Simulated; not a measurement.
Start from ZrO2 (space group Pca2_1, No. 29; a = 5.257 Å, b = 5.050 Å, c = 5.071 Å). Axes: x, y, z lie along a, b, c of the conventional cell.

Structures relaxed with PBEsol, spin-orbit coupling left out, earlier PAW set.

Base:

Simulated powder pattern, Cu Kα, λ = 1.54184 Å (kinematic, ideal powder, no thermal factors, no anomalous dispersion; the 8 strongest lines at most, above 2 %, up to 2θ = 90°):

```tsv
2θ (°)	I/Imax (%)	hkl
30.21	100	(111)
35.41	12	(002)
49.98	16	(202)
50.09	15	(220)
51.05	17	(022)
58.66	12	(311)
60.38	16	(113)
60.57	15	(131)
```

One thing is altered: biaxial strain +2.07 %, plane normal [001], relaxed out of plane (Cartesian); in-plane vectors clamped, the third vector and the atoms free.

After the change:

Simulated powder pattern, Cu Kα, λ = 1.54184 Å (kinematic, ideal powder, no thermal factors, no anomalous dispersion; the 8 strongest lines at most, above 2 %, up to 2θ = 90°):

```tsv
2θ (°)	I/Imax (%)	hkl
29.94	100	(111)
33.40	11	(200)
49.01	16	(220)
49.81	16	(202)
50.84	17	(022)
57.57	13	(311)
59.42	16	(131)
60.83	15	(113)
```

The indices refer to the base's conventional cell; one index is shown for lines that coincide.

No phonon test of stability was made. This is not the structure that ZrO2 has at room temperature and ambient pressure.
